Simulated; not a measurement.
Start from Mg3Sb2 (space group P-3m1, No. 164; a = 4.551 Å, c = 7.181 Å). Axes: x lies along a and z along c of the hexagonal cell.

Method: PBEsol (plane waves to 420 eV, PAW, no spin-orbit coupling).

Base values:

```
Property                               Value
---------------------  ---------------------
Valence-band top at Γ  0.00, -0.43, -0.43 eV
Smallest direct gap                  1.10 eV
```

Perturbation: a pure shear with ε_xz = ε_zx = -0.0027, atoms relaxed at fixed cell.

Question: How does this affect the stress, valence-band top at Γ, smallest direct gap and energy relative to the base?

Answer: The stress (xx, yy, zz, yz, xz, xy; compression positive) is (0.00, 0.00, 0.00, 0.00, 0.09, 0.03) GPa; the valence-band top at Γ (three highest levels, from the VBM) becomes 0.00, -0.42, -0.45 eV (base: 0.00, -0.43, -0.43 eV); the smallest direct gap is still 1.10 eV; the energy stays essentially unchanged.

With Sb present, leaving out spin-orbit coupling can change the band edges. The cells carry an imposed strain or load. No phonon test of stability was made.

The program is an electronic-structure code.
